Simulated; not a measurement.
# H interstitial in rock-salt CaO

Computed with PBE, PAW (plane waves to 420 eV). A 2×2×2 supercell of 64 sites was used; the energies come from a 2×2×2 shifted sampling of its zone. Site at the start: void with 4Ca4O nearest. Finite-size correction: monopole term and site-potential alignment. Dielectric constants: PBE linear response of the host. Host gap at this level: 3.66 eV. These values are not converged in cell size to better than tenths of an eV. Levels are measured in PBE's own, too narrow, gap. Spin–orbit coupling is left out. Each state is the lowest found from its start.

Formation energies E_f are given with the Fermi level at the valence-band maximum. Chemical conditions: O-rich (Δμ(H) = -1.25 eV, bounded by H2O molecule; only phases computed here count, gases as isolated molecules at 0 K). Reference phases: H: H2 molecule in a box.

The name describes the start; the neighbours show where the added atom ended.

```csv
charge,moment (μB),point group,largest move off a lattice site (Å),neighbours of the added atom at the end (Å),image correction with alignment (eV),"E_f, O-rich (eV)"
+1,not spin-polarised,C3v,0.20,"O 0.97, Ca 2.21, Ca 2.21, Ca 2.21, O 2.60, O 2.60, O 2.60",0.17,0.44
0,1.0,C3v,0.21,"O 1.15, Ca 2.13, Ca 2.13, Ca 2.13, O 2.78, O 2.78, O 2.78",0.00,4.08
−1,not spin-polarised,Td,0.24,"Ca 2.04, Ca 2.04, Ca 2.04, Ca 2.04",0.12,5.57
```

Point groups are those of the whole cell at tolerances of 0.03 and 0.1 Å ("near" where only the looser one holds); none is given for unsettled states.

Not the lowest form: the same atoms on another site or from another start ended lower, by 0.15 eV at charge 0. The levels below are those of this configuration alone.

Transition levels above the valence-band maximum: ε(+1/0) = 3.64 eV; ε(0/−1) = 1.49 eV.
